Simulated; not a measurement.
The parent structure is RbBr in the rock salt structure (space group Fm-3m, No. 225; a = 6.8433 Å). Axes: x, y, z lie along the cube axes.

The values are results of PBEsol (plane waves to 420 eV, PAW, no spin-orbit coupling), not measurements.

Modification: the cell is compressed by 2.00 % along z with no lateral relaxation, atoms relaxed at fixed cell.

Q: Predict the stress tensor and what it implies for the stiffness.

A: Stress of the strained cell less that of the base (GPa, compression positive):
```
   0.09    0.00    0.00
   0.00    0.09    0.00
   0.00    0.00    0.78
```

Then −Δσ_ii/ε with ε = -0.0200 gives secant stiffness values (nonlinear terms included at this strain): C33 ≈ 39 GPa.

Whether these cells are dynamically stable was not tested.

The program is a first-principles code.
